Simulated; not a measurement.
Base system: Ga₂O₃ (space group C2/m, No. 12).

```yaml
crystal:
  lattice:
    - [6.22762, -1.54173, 0.00000]
    - [6.22762, 1.54173, 0.00000]
    - [-1.39233, 0.00000, 5.71032]
  atoms:
    - { symbol: Ga, position: [0.08991, 0.08991, 0.79470] }
    - { symbol: Ga, position: [0.91009, 0.91009, 0.20530] }
    - { symbol: Ga, position: [0.65850, 0.65850, 0.31416] }
    - { symbol: Ga, position: [0.34150, 0.34150, 0.68584] }
    - { symbol: O, position: [0.16349, 0.16349, 0.10919] }
    - { symbol: O, position: [0.83651, 0.83651, 0.89081] }
    - { symbol: O, position: [0.17371, 0.17371, 0.56436] }
    - { symbol: O, position: [0.82629, 0.82629, 0.43564] }
    - { symbol: O, position: [0.49603, 0.49603, 0.25671] }
    - { symbol: O, position: [0.50397, 0.50397, 0.74329] }
```

Cartesian axes are those of the cell as printed.

Level of theory: Kohn–Sham DFT with the PBE functional, run with PAW and 420 eV plane waves, no SOC.

For the base:

Volume per atom: 10.97 Å³

It is then changed as follows: compressive biaxial strain of 4.81 % in the plane normal to [001], as in epitaxy on a mismatched substrate; the out-of-plane cell vector and the atoms relax.

Task: What does the calculation give for the volume per atom after the change?

Result: The volume per atom drops by 0.670 Å³ (10.97 Å³ → 10.29 Å³).

No phonon test of stability was made.
